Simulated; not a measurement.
**Voigt–Reuss–Hill shear modulus of BaHfO3 (Pm-3m, No. 221, 5 atoms in the cell; start mp-998552) at several levels of theory**

No measured value is used here.

```tsv
level (code)	value (GPa)	cell (Å³/atom)
LDA	112	14.00
PBE	99.0	14.88
PBEsol	[?]	14.37
HSE06	109	14.55
```

### Question
Complete the blanks.

### Answer

- PBEsol, value (GPa): 106

Density-functional levels without +SOC have no spin–orbit coupling. LDA, PBE, PBEsol, HSE06: the relaxation could not lower the start's symmetry, so the cell can be a saddle point above a distorted one. Each level is taken at its own relaxed cell. K meshes differ between the levels. The program's density-functional and Hartree–Fock values are scalar-relativistic unless marked +SOC, with PAW data made under PBE.

A start named mp-… is a Materials Project structure, which need not be a measured phase.
